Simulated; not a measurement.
```xyz
40
Lattice="7.0103 0.0000 0.0000 0.0000 6.6466 0.0000 0.0000 0.0000 22.7719" Properties=species:S:1:pos:R:3 pbc="T T T"
Zn    -0.0544    -0.0509     0.0662
Se     0.0220     2.4147     0.0814
Zn     4.7279     3.2724     0.0662
Se     4.6515     5.7380     0.0814
Zn     3.4722    -0.0493     2.0721
Se     3.5238     2.4282     2.0721
Zn     1.2013     3.2741     2.0721
Se     1.1497     5.7516     2.0721
Zn    -0.0544    -0.0509     4.0780
Se     0.0220     2.4147     4.0629
Zn     4.7279     3.2724     4.0780
Se     4.6515     5.7380     4.0629
Cd     3.4574    -0.0430     6.2808
Se     3.7608     2.5827     6.2556
Cd     1.2162     3.2803     6.2808
Se     0.9128     5.9060     6.2556
Cd    -0.1080    -0.0276     8.6435
Se     0.3015     2.5762     8.6914
Cd     4.7815     3.2957     8.6435
Se     4.3720     5.8995     8.6914
Cd     3.3735    -0.0096    11.0728
Se     3.8264     2.5846    11.0589
Cd     1.3000     3.3138    11.0728
Se     0.8472     5.9079    11.0589
Cd    -0.1297    -0.0193    13.4581
Se     0.3213     2.5778    13.4581
Cd     4.8032     3.3040    13.4581
Se     4.3522     5.9011    13.4581
Cd     3.3735    -0.0096    15.8434
Se     3.8264     2.5846    15.8573
Cd     1.3000     3.3138    15.8434
Se     0.8472     5.9079    15.8573
Cd    -0.1080    -0.0276    18.2727
Se     0.3015     2.5762    18.2247
Cd     4.7815     3.2957    18.2727
Se     4.3720     5.8995    18.2247
Cd     3.4574    -0.0430    20.6353
Se     3.7608     2.5827    20.6606
Cd     1.2162     3.2803    20.6353
Se     0.9128     5.9060    20.6606
```

These are PBE (plane waves to 420 eV, PAW) values and carry that method's errors. Spin–orbit coupling is left out; PBE gaps are too small against experiment. Its k-point mesh 4×4×1, Fermi–Dirac width 0.01 eV.

Task: This cell holds two materials in layers. Name them, and give its gap.

Result: A (11-20) superlattice of 3 layers of ZnSe and 7 of CdSe (both in the wurtzite type), in-plane lattice that of ZnSe; the cell holds Zn6Se20Cd14 (ZnSe held in this type, which need not be the stable form).
* **strain of bulk CdSe held on this lattice, in plane and along the normal**: -7.65 and -7.10 %, then +9.16 %
* **PBE gap of the superlattice over the mesh and listed points off it**: 0.72 eV
